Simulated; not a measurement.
Consider the following.

End structure of the (100) surface of rock-salt AgCl in its 1x1 cell (cut with top plane Ag + Cl, bottom plane Ag + Cl), outermost plane spacing 2.80 Å in the ideal cut:

```
CELL_PARAMETERS angstrom
      3.96687     0.00000     0.00000
      0.00000     3.96687     0.00000
      0.00000     0.00000    27.50000
ATOMIC_POSITIONS crystal
  Ag 0.50000 0.50000 0.29877
  Cl 0.00000 0.00000 0.29355
  Ag 0.00000 0.00000 0.39653
  Cl 0.50000 0.50000 0.39885
  Ag 0.50000 0.50000 0.50000
  Cl 0.00000 0.00000 0.50000
  Ag 0.00000 0.00000 0.60347
  Cl 0.50000 0.50000 0.60115
  Ag 0.50000 0.50000 0.70123
  Cl 0.00000 0.00000 0.70645
```

Model: 10-atom slab, Ag5Cl5, 11.2 Å thick at the start, 4x4x1 mesh, Fermi-Dirac 0.025 eV, dipole correction, single point; on the structure that PBE left under its start's symmetry; no spin, no spin-orbit, no U.

Question: Give the surface energy (mean of both faces) at the level HSE06, at the PBE geometry run with an electronic-structure code.

Answer: 0.14 J/m^2

Question: Predict the ionisation potential (bulk valence edge below the top vacuum level) from HSE06, at the PBE geometry.

Answer: 6.39 eV

Question: What is the computed highest filled level below the top vacuum level (HSE06, at the PBE geometry)?

Answer: 6.42 eV

Question: Give the gap of the slab on its k-mesh at the level HSE06, at the PBE geometry.

Answer: 2.52 eV
